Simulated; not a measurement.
Step 6 of the relaxation of Ta interstitial in monoclinic HfO2, charge +1: positions (Å) and forces (eV/Å). The numbers are results of PBE, PAW (plane waves to 420 eV), not measurements. 2×2×2 shifted k-points, no spin polarisation. The relaxation began from the geometry relaxed at the charge before, with small random moves. Other starts of this defect can end lower.

```
97
Lattice="10.3230 0.0000 0.0034 0.0000 10.4240 0.0000 -1.8001 0.0000 10.5525" Properties=species:S:1:pos:R:3:forces:R:3 pbc="T T T"
Hf     1.2479     0.0911     1.1144    0.1181   -0.0476    0.1374
Hf     0.7772     2.3561     3.7459    0.0693    0.0166    0.0714
Hf     3.4957     2.8494     1.4919    0.1423    0.0640    0.0723
Hf     3.1097     5.0726     4.2539    0.0432   -0.0820   -0.0759
O     -0.4174     0.8687     4.4701    0.0100    0.0186    0.0466
O     -0.0992     1.5635     1.9079   -0.0589   -0.1931    0.1931
O      1.5211     3.8933     5.0328   -0.1100   -0.0118    0.0911
O      1.6177     3.7164     2.1759    0.3403    0.3617    0.4102
O      2.3377     1.2029     2.7274    0.1024   -0.0479    0.0557
O      2.6574     1.4601     0.0309    0.0233    0.0581   -0.0751
O      4.1106     3.5197     3.4109    0.0328   -0.0149    0.0230
O      4.6889     4.3462     0.7808   -0.0295   -0.0506    0.0067
Hf     0.3775     0.1625     6.3163    0.0763   -0.0465   -0.0395
Hf     0.0905     2.3951     8.7054    0.2108   -0.1651   -0.1642
Hf     2.6700     2.8219     6.7241    0.0234   -0.0792   -0.0008
Hf     2.1928     5.0189     9.4220   -0.0084    0.0422    0.0879
O     -1.4676     1.1081     9.9405   -0.4436   -1.7367   -1.4795
O     -0.8834     1.6303     7.0688   -0.0101    0.0342    0.0389
O      0.5642     4.0296    10.3041   -0.2297   -0.2303   -0.0253
O      1.0878     3.9280     7.6473   -0.0046    0.0221    0.0168
O      1.6118     1.1709     7.9023    0.0116    0.0727   -0.0603
O      1.9320     1.3504     5.3430    0.0010   -0.0006   -0.0172
O      3.3459     3.5050     8.6848   -0.0059   -0.0164   -0.0402
O      3.8538     4.3414     6.0953    0.0064   -0.0142    0.0277
Hf     1.2385     5.5749     1.0729    0.0195    0.1074   -0.0449
Hf     0.7725     7.5909     3.7457    0.0014    0.0536   -0.0328
Hf     3.5363     8.0331     1.5578   -0.1136    0.0434   -0.0578
Hf     3.0453    10.1931     4.1612   -0.0370    0.0175    0.0170
O     -0.4101     6.0845     4.4844    0.0063    0.0006    0.0337
O      0.0464     7.0095     1.8640   -0.0083   -0.0617   -0.0071
O      1.4578     9.0890     5.1412   -0.0104   -0.0310    0.0167
O      1.9341     9.0741     2.5390   -0.0189   -0.0161    0.0065
O      2.3711     6.3713     2.7680   -0.0202    0.0277   -0.0686
O      2.8477     6.6672     0.1052    0.0235   -0.1078   -0.0282
O      4.2725     8.7124     3.4562    0.0100    0.0034    0.0075
O      4.6420     9.5372     0.7901    0.0442   -0.0309    0.0227
Hf     0.3367     5.4546     6.3622   -0.0154   -0.0213   -0.0696
Hf    -0.0992     7.6223     8.9985    0.0225    0.0187    0.0848
Hf     2.6116     8.0358     6.8200    0.0059    0.0232    0.0595
Hf     2.1312    10.1821     9.4166    0.0116    0.0643    0.0250
O     -1.3545     6.1863     9.7750    0.0538   -0.1197    0.0664
O     -0.8653     6.9182     7.1328    0.0090   -0.0181   -0.0227
O      0.5085     9.1551    10.4007    0.0213   -0.0674    0.0062
O      0.9955     9.1188     7.7738    0.0063   -0.0056   -0.0041
O      1.4760     6.4645     8.0302   -0.0038    0.0206   -0.0654
O      1.9421     6.5707     5.4063   -0.0447    0.0051    0.0223
O      3.3379     8.7180     8.7199    0.0023   -0.0280   -0.0309
O      3.7870     9.5331     6.0840    0.0070    0.0191   -0.0054
Hf     6.3603     0.2190     1.1269   -0.0919    0.0254   -0.0531
Hf     5.9007     2.4042     3.7665   -0.0452    0.0137   -0.0189
Hf     8.5126     2.7996     1.5997    0.1087    0.0964   -0.0722
Hf     8.1907     4.9641     4.2047   -0.0361    0.0463   -0.0301
O      4.7266     0.9153     4.5049    0.0236    0.0096   -0.0167
O      5.1496     1.6958     1.8679    0.0245    0.0259    0.0303
O      6.5999     3.8676     5.2083   -0.0226   -0.0096    0.0056
O      6.9551     3.9776     2.5833   -0.0377    0.0061    0.0356
O      7.4572     1.2716     2.8083   -0.0481   -0.0120    0.0184
O      7.8776     1.3175     0.1595    0.0636   -0.0871   -0.0596
O      9.3444     3.4484     3.4809    0.0010    0.0225    0.0392
O      9.7546     4.4583     0.9515    0.0294    0.0906    0.0484
Hf     5.5102     0.2105     6.3936   -0.0021   -0.0181    0.0201
Hf     5.0384     2.3796     9.0460    0.0609    0.0468    0.1213
Hf     7.7327     2.7925     6.8449   -0.0864    0.0131    0.0048
Hf     7.2884     4.9857     9.5090   -0.0435   -0.0088    0.0146
O      3.7786     0.9239     9.7764    0.0280    0.0307   -0.0085
O      4.3497     1.7235     7.1221   -0.0047    0.0202   -0.0462
O      5.6687     3.8814    10.4618   -0.1524    0.0209   -0.0373
O      6.2203     3.9416     7.8616    0.0598    0.0128   -0.1139
O      6.6483     1.2736     8.0672    0.0245   -0.0071    0.0737
O      7.0793     1.3514     5.4263   -0.0061    0.0157    0.0162
O      8.6139     3.4875     8.8638    0.1259    0.0712    0.0817
O      8.9553     4.2916     6.1307    0.0200    0.0212   -0.0042
Hf     6.4193     5.4381     1.1248    0.0282   -0.0909   -0.0084
Hf     5.9938     7.6063     3.7669    0.0609   -0.0001    0.0288
Hf     8.6140     8.0461     1.5608    0.0617   -0.0799    0.0149
Hf     8.1806    10.2048     4.1897    0.0188    0.0250    0.0292
O      4.7983     6.1411     4.5421   -0.0205   -0.0011    0.0203
O      5.2119     6.9094     1.8857   -0.0122    0.0548    0.0032
O      6.6076     9.0943     5.1823    0.0127   -0.0052   -0.0054
O      7.0475     9.1656     2.5375    0.0005   -0.0238   -0.0004
O      7.5607     6.4790     2.7899    0.0091    0.0082    0.0101
O      7.9950     6.5558     0.1439    0.0021    0.0601   -0.0086
O      9.3876     8.7182     3.4621   -0.0093   -0.0222   -0.0075
O      9.8276     9.4961     0.7969   -0.0329   -0.0637   -0.0818
Hf     5.5742     5.4541     6.4352    0.0322   -0.0099    0.0478
Hf     5.0722     7.6058     9.0379   -0.0029    0.0042   -0.0393
Hf     7.7603     8.0642     6.8435   -0.0590    0.0226   -0.0142
Hf     7.2705    10.2227     9.4935    0.0591    0.0246    0.1095
O      3.8621     6.1440     9.7792   -0.0037   -0.0041    0.0043
O      4.3187     6.9196     7.1433   -0.0052    0.0011   -0.0062
O      5.6795     9.0909    10.4522    0.0141    0.0219   -0.0224
O      6.1590     9.1627     7.8191   -0.0223   -0.0046   -0.0285
O      6.6563     6.4765     8.0790    0.0097    0.0342   -0.0147
O      7.1272     6.5595     5.4347   -0.0110   -0.0124    0.0180
O      8.5331     8.8038     8.7037   -0.0260    0.0340    0.0255
O      8.9635     9.5040     6.0594   -0.0184   -0.0138   -0.0160
Ta     0.7569     2.7833     0.4399   -0.3617    1.7461    0.6617
```

The cell's energy here lies 0.24 eV above the relaxed end, reached after 11 steps.
